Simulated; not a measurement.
```yaml
crystal:
  lattice:
    - [5.68024, 0.00000, 0.00000]
    - [0.00000, 5.29381, 0.00000]
    - [0.00000, 0.00000, 16.30157]
  atoms:
    - { symbol: Ga, position: [0.99627, 0.99149, 0.00245] }
    - { symbol: N, position: [0.99023, 0.35941, 0.00217] }
    - { symbol: Ga, position: [0.67040, 0.49149, 0.00245] }
    - { symbol: N, position: [0.67643, 0.85941, 0.00217] }
    - { symbol: Ga, position: [0.49627, 0.99149, 0.09486] }
    - { symbol: N, position: [0.49023, 0.35941, 0.09515] }
    - { symbol: Ga, position: [0.17040, 0.49149, 0.09486] }
    - { symbol: N, position: [0.17643, 0.85941, 0.09515] }
    - { symbol: Zn, position: [0.00629, 0.99064, 0.19340] }
    - { symbol: O, position: [0.00625, 0.38113, 0.19469] }
    - { symbol: Zn, position: [0.66038, 0.49064, 0.19340] }
    - { symbol: O, position: [0.66042, 0.88113, 0.19469] }
    - { symbol: Zn, position: [0.49775, 0.00246, 0.29722] }
    - { symbol: O, position: [0.50292, 0.38189, 0.29767] }
    - { symbol: Zn, position: [0.16892, 0.50246, 0.29722] }
    - { symbol: O, position: [0.16375, 0.88189, 0.29767] }
    - { symbol: Zn, position: [0.99874, 0.00360, 0.39795] }
    - { symbol: O, position: [0.00129, 0.38272, 0.39745] }
    - { symbol: Zn, position: [0.66793, 0.50360, 0.39795] }
    - { symbol: O, position: [0.66538, 0.88272, 0.39745] }
    - { symbol: Zn, position: [0.49925, 0.00379, 0.49824] }
    - { symbol: O, position: [0.50075, 0.38286, 0.49852] }
    - { symbol: Zn, position: [0.16741, 0.50379, 0.49824] }
    - { symbol: O, position: [0.16592, 0.88286, 0.49852] }
    - { symbol: Zn, position: [0.99925, 0.00379, 0.59908] }
    - { symbol: O, position: [0.00075, 0.38286, 0.59880] }
    - { symbol: Zn, position: [0.66741, 0.50379, 0.59908] }
    - { symbol: O, position: [0.66592, 0.88286, 0.59880] }
    - { symbol: Zn, position: [0.49874, 0.00360, 0.69937] }
    - { symbol: O, position: [0.50129, 0.38272, 0.69987] }
    - { symbol: Zn, position: [0.16793, 0.50360, 0.69937] }
    - { symbol: O, position: [0.16538, 0.88272, 0.69987] }
    - { symbol: Zn, position: [0.99775, 0.00246, 0.80010] }
    - { symbol: O, position: [0.00292, 0.38189, 0.79964] }
    - { symbol: Zn, position: [0.66892, 0.50246, 0.80010] }
    - { symbol: O, position: [0.66375, 0.88189, 0.79964] }
    - { symbol: Zn, position: [0.50629, 0.99064, 0.90392] }
    - { symbol: O, position: [0.50625, 0.38113, 0.90263] }
    - { symbol: Zn, position: [0.16038, 0.49064, 0.90392] }
    - { symbol: O, position: [0.16042, 0.88113, 0.90263] }
```

These are PBE (plane waves to 420 eV, PAW) values and carry that method's errors. No spin–orbit coupling; PBE gaps are too small against experiment. Its k-point mesh 4×5×2, Fermi–Dirac width 0.01 eV.

Problem. This cell holds two materials in layers. Name them, and give its gap.

Solution. A (11-20) superlattice of 2 layers of GaN and 8 of ZnO (both in the wurtzite type), in-plane lattice that of ZnO; the cell holds Ga4N4Zn16O16.
```
Property                                                                                          Value
----------------------------------------------------------------------  -------------------------------
strain of bulk GaN held on this lattice, in plane and along the normal  +1.91 and +0.96 %, then -0.83 %
PBE gap of the superlattice over the mesh and listed points off it                              0.80 eV
```
